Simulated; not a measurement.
CsPbBr3 in the cubic perovskite type, held in plane at the (001) lattices named and relaxed along the normal at PBE; compressive side, with one row just past zero strain. Left out are strains over 5 %, unequal in-plane strains and gaps under 0.1 eV.

Values marked by level come from PBE (plane waves to 420 eV, PAW); HSE06 (plane waves to 420 eV, PAW). Geometries and values that name no level are of the first. No spin–orbit coupling; in lead halide perovskites it strongly lowers the conduction-band edge, so the gaps here are much larger than they would be with it. HSE06 ran on meshes of its own (4×4×3, 4×4×4); its edges and gaps are taken over the mesh and over extra points off it, mostly where PBE has its edges.

| in-plane lattice of | in-plane strain (%) | HSE06 gap (eV) |
|---|---|---|
| CsSnBr3 -3 % | -4.780 | 1.66 |
| CsPbCl3 | -4.450 | 1.72 |
| CsSnBr3 -2 % | -3.800 | 1.83 |
| CsPbCl3 +1 % | -3.490 | 1.88 |
| CsPbBr3 -3 % | -3.000 | 1.96 |
| CsPbBr3 -2 % | -2.000 | 2.11 |
| CsSnBr3 | -1.830 | 2.14 |
| CsPbBr3 -1 % | -1.000 | 2.25 |
| CsSnBr3 +1 % | -0.8500 | withheld |
| CsSnBr3 +2 % | 0.1300 | 2.41 |

Q: Fit y = a + b x to the rows shown by least squares, with x the second column and y the third, and predict the withheld row.

A: The fit gives a = 2.406 and b = 0.153, with a root-mean-square miss of 0.011 on the rows shown. At x = -0.8500 it predicts 2.28; the run gives 2.27, a miss of +0.01.
